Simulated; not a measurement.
# A constructed model of the (100) surface of fcc Ir, a layer of Nb in place of the second plane (bottom of the slab: a bare face, its two planes held)

Calculation: PBE (plane waves to 420 eV, PAW).

Model: 6-atom slab, 10.0 Å thick at the start (thin: gaps and levels are the slab's own), 14x14x1 mesh, Fermi-Dirac 0.1 eV, dipole correction, 2 atoms held, the rest relaxed; start symmetry kept, larger cells not searched; no spin, no spin-orbit, no U. It is one candidate, not shown to be the stable structure of the face.

| Quantity | Result |
|---|---|
| work function of the top face | 4.58 eV |
| energy released by relaxation | 0.11 eV |
| cost | roughly 120 core-seconds |
